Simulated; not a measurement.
Starting structure for N on the 1x1 (110) surface of 3C silicon carbide (cut with top plane C + Si), one in a 2x2 cell, started at the site 'over Si at depth 1.5 Å'.

Host crystal: 3C silicon carbide, with a band gap (PBE, scalar-relativistic without spin-orbit coupling).

```
CELL_PARAMETERS angstrom
      6.19426     0.00000     0.00000
      0.00000     8.76000     0.00000
      0.00000     0.00000    27.00000
ATOMIC_POSITIONS crystal
  C  0.00000 0.36841 0.35704
  C  0.00000 0.86841 0.35704
  C  0.50000 0.36841 0.35704
  C  0.50000 0.86841 0.35704
  Si 0.25000 0.27125 0.36602
  Si 0.25000 0.77125 0.36602
  Si 0.75000 0.27125 0.36602
  Si 0.75000 0.77125 0.36602
  C  0.25000 0.11854 0.41341
  C  0.25000 0.61854 0.41341
  C  0.75000 0.11854 0.41341
  C  0.75000 0.61854 0.41341
  Si 0.00000 0.99658 0.41191
  Si 0.00000 0.49658 0.41191
  Si 0.50000 0.99658 0.41191
  Si 0.50000 0.49658 0.41191
  C  0.00000 0.37268 0.47117
  C  0.00000 0.87268 0.47117
  C  0.50000 0.37268 0.47117
  C  0.50000 0.87268 0.47117
  Si 0.25000 0.24764 0.47189
  Si 0.25000 0.74764 0.47189
  Si 0.75000 0.24764 0.47189
  Si 0.75000 0.74764 0.47189
  C  0.25000 0.12267 0.52883
  C  0.25000 0.62267 0.52883
  C  0.75000 0.12267 0.52883
  C  0.75000 0.62267 0.52883
  Si 0.00000 0.99762 0.52811
  Si 0.00000 0.49762 0.52811
  Si 0.50000 0.99762 0.52811
  Si 0.50000 0.49762 0.52811
  C  0.00000 0.36850 0.58659
  C  0.00000 0.86850 0.58659
  C  0.50000 0.36850 0.58659
  C  0.50000 0.86850 0.58659
  Si 0.25000 0.24654 0.58809
  Si 0.25000 0.74654 0.58809
  Si 0.75000 0.24654 0.58809
  Si 0.75000 0.74654 0.58809
  C  0.25000 0.11836 0.64296
  C  0.25000 0.61836 0.64296
  C  0.75000 0.11836 0.64296
  C  0.75000 0.61836 0.64296
  Si 0.00000 0.02120 0.63398
  Si 0.00000 0.52120 0.63398
  Si 0.50000 0.02120 0.63398
  Si 0.50000 0.52120 0.63398
  N  0.25000 0.24654 0.68000
```

Computed with PBE (plane waves to 420 eV, PAW).

Set-up: 49 atoms, 7.7 Å thick at the start under the adsorbate (thin: gaps and levels are the slab's own); mesh 3x3x1; 0.01 eV smearing; dipole correction on; 24 atoms held, the rest relaxed; start symmetry kept, larger cells not searched; spin-polarised, no spin-orbit, no U, no dispersion correction. Held atoms (counted from 1): 1, 2, 3, 4, 5, 6, 7, 8, 9, 10, 11, 12, 13, 14, 15, 16, 17, 18, 19, 20, 21, 22, 23, 24.

Task: Which atoms move most when this structure relaxes, how far, and what energy is gained?

Result: the energy falls by 1.86 eV. The run ends with a moment of 1.0 μB a cell. At the end it is bonded to C + 2 Si. In PBE this state lies 0.08 eV over the lowest of the starts that converged ('top C'). Moves over a fifth of the largest (Å, atoms counted from 1):

| atom | Δx | Δy | Δz |
|---|---|---|---|
| N49 | 0.00 | 0.63 | -0.39 |
| Si46 | 0.22 | -0.42 | 0.21 |
| Si48 | -0.22 | -0.42 | 0.21 |
| C44 | 0.00 | -0.44 | 0.01 |
| C41 | 0.00 | 0.38 | 0.09 |
| Si37 | 0.00 | 0.04 | -0.22 |
| C43 | 0.00 | 0.16 | 0.03 |
| Si45 | -0.01 | 0.16 | 0.07 |
| Si47 | 0.01 | 0.16 | 0.07 |
| Si40 | 0.00 | -0.08 | 0.14 |

Path of the relaxation:

```json
[
 {"step": "1", "E − E_final (eV)": "1.860"},
 {"step": "2", "E − E_final (eV)": "1.445"},
 {"step": "4", "E − E_final (eV)": "0.873"},
 {"step": "5", "E − E_final (eV)": "0.538"},
 {"step": "7", "E − E_final (eV)": "0.239"},
 {"step": "8", "E − E_final (eV)": "0.017"},
 {"step": "10", "E − E_final (eV)": "0.000"},
 {"step": "11", "E − E_final (eV)": "0.000"}
]
```
